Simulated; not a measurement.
# By hand: energy of one form of Si over another

Consider the energy of one form of Si over another. The value is E(A) − E(B), in meV per atom.

A: Si (P6₄22), 3 atoms in the cell; this is a structure built by hand that this text hasn't matched to a measured one.
```
CELL_PARAMETERS angstrom
      3.90522     0.00000     0.00000
     -1.95261     3.38202     0.00000
      0.00000     0.00000     4.11644
ATOMIC_POSITIONS crystal
  Si 0.49998 0.00000 0.33333
  Si 0.00000 0.49998 0.66667
  Si 0.50002 0.50002 0.00000
```

B: Si (diamond, Fd-3m), 2 atoms in the cell. Conventional cell: a = b = c = 5.4700 Å, α = β = γ = 90.00°.

Setting: static, neutral cells (PAW) whose structures rest at the PBE level. The program runs with its default PAW set. Other levels take these structures. The lattices are those relaxed with PBE, so at other levels the solids can be strained. A dispersion term (D3(BJ), or D4 for r2SCAN) was computed beside these levels and is taken off wherever the name lacks it. No phonons were computed, so the higher form may be unstable once its symmetry is let go.

Total energies of the cells in eV, at zero smearing width. They compare only within one column; the weights balance every element.

```
cell             atoms  weight       r2SCAN
---------------  -----  ------  -----------
A: Si (P6₄22)        3      +1  -1916.45719
B: Si (diamond)      2    −3/2  -1278.13039
```

r2SCAN: (-1916.45719) − 3/2 × (-1278.13039) = 0.738 eV; dividing by 3 atoms gives 246 meV/atom.

What follows from the r2SCAN value: Against the thermal energy at 300 K, k_BT = 25.9 meV, the difference of 246.1 meV per atom is 9.5 k_BT. To turn the order at 1000 K, where k_BT = 86.2 meV, the higher one would need 2.9 k_B per atom more entropy.
